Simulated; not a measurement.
# How far a parabola holds: energy against volume of cubic perovskite SrMoO3

Cubic perovskite SrMoO3, treated with PBEsol (plane waves, PAW). Settings: plane-wave cutoff 520 eV, 14×14×14 k mesh, Fermi–Dirac smearing 0.05 eV, no spin polarisation, scalar-relativistic PAW data made under PBE. The cell has no free parameter but its volume, all volumes share cutoff and mesh, and the runs aren't spin-polarised. Energies are free energies at the run's smearing, counted from the lowest row; static lattice.

| V (Å³/atom) | E (meV/atom) |
|---|---|
| 11.590 | ? |
| 11.836 | 13.35 |
| 12.083 | 3.21 |
| 12.330 | 0.00 |
| 12.576 | 2.99 |
| 12.823 | 11.53 |

Using a parabola, estimate the missing E at V = 11.590 from the other rows, showing the fit.

With u = V - 12.33, the rows have u = -0.49400, -0.24700, 0.00000, 0.24600, 0.49300. Least squares gives E = -0.003 - 1.514·u + 51.086·u². Residuals (row less fit): 0.138, -0.278, 0.003, 0.274, -0.137; standard error 0.308 (degrees of freedom: 2). The fitted curve has its minimum at V = 12.3, where E = -0.01. Its curvature is d²E/dV² = 2 × 51.086 meV/Å⁶, so B = V0·d²E/dV² × 0.1602 = 202 GPa. At the withheld row, u = -0.74000, so E = -0.003 - 1.514 × (-0.74000) + 51.086 × (-0.74000)² = 29.092 meV/atom. The calculation gives 31.20 meV/atom, 2.108 meV/atom above the prediction (6.8 % of the range of E in the table). The row lies outside the fitted rows, so this is an extrapolation. From the scatter of the fitted rows alone, a prediction at this place has a standard error of 0.728 meV/atom, so the miss is 2.9 times that.

The residuals are curvature that a parabola lacks, not noise. A solid that stiffens under compression and softens on expansion lies above the parabola at the compressed end and under it at the expanded end, as this row does. A third-order Birch-Murnaghan fit to the whole scan has B0 = 201 GPa. Only scans are tabulated whose curvature falls smoothly with volume, and where the parabola meets the shown rows within 5 % of their range and misses the end by 0.1 meV or more.

Note: the run has no spin polarisation, so it can have missed a magnetic state; the cell was held cubic, so it can be a saddle point above a distorted one.
